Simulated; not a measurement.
Consider a 16-atom cell of (Al,Ga,In)As started in the zinc blende structure, site fractions Al 0.000, Ga 0.500, In 0.500, short-range order -0.17 among the nearest mixed sites of the first mixed sublattice (0 is random, a negative value favours unlike neighbours), space group Ima2 at the end, an ordered arrangement that its symmetry holds. Its start:

```
CELL_PARAMETERS angstrom
     -0.00148     5.97923     5.98016
      5.97942    -0.00061     5.97928
      5.97862     5.97755     0.00020
ATOMIC_POSITIONS crystal
  In 0.99472 0.00522 0.00022
  Ga 0.99728 0.00386 0.50106
  In 0.99824 0.49738 0.00315
  In 0.99705 0.49747 0.50161
  Ga 0.50171 0.00209 0.99643
  Ga 0.50376 0.00100 0.49745
  Ga 0.50459 0.49576 0.00192
  In 0.50180 0.49722 0.50156
  As 0.13728 0.11160 0.13700
  As 0.13900 0.11275 0.61388
  As 0.14506 0.62053 0.11827
  As 0.11743 0.64410 0.61927
  As 0.60836 0.12981 0.12995
  As 0.63110 0.11007 0.62872
  As 0.61396 0.63724 0.11468
  As 0.61305 0.63693 0.63786
```

The mixing enthalpy is taken against the end members in the zinc blende type, relaxed in the same cell and mesh.

Methods: PBE (plane waves to 420 eV, PAW); PBE with spin-orbit coupling (plane waves to 420 eV, PAW). Geometries and values that name no level are of the first. Values not marked SOC have no spin–orbit coupling; PBE gaps are too small against experiment. Its k-point mesh 4×4×4, Fermi–Dirac width 0.01 eV.

```tsv
end member	weight	volume per atom (Å³)	PBE gap (eV)
AlAs	0.000	23.52	1.51
GaAs	0.500	23.70	0.16
InAs	0.500	29.65	0.00
```

### Question
Predict the alloy's volume, bond lengths, mixing enthalpy and gap.

### Answer
| Quantity | Value |
|---|---|
| volume per atom | 26.62 Å³ |
| As–In bonds (within 1.22 times the sum of covalent radii) | 2.646 Å on average, from 2.627 to 2.675 (16) |
| As–Ga bonds (within 1.22 times the sum of covalent radii) | 2.529 Å on average, from 2.480 to 2.559 (16) |
| mixing enthalpy per site of the mixed sublattice | 49 meV |
| departure of the mean lattice parameter from Vegard's line | under 0.15 %, inside the noise of the relaxations |
| PBE gap over the mesh and listed points off it | closed or nearly so |
| PBE+SOC gap over the mesh and listed points off it | closed or nearly so |
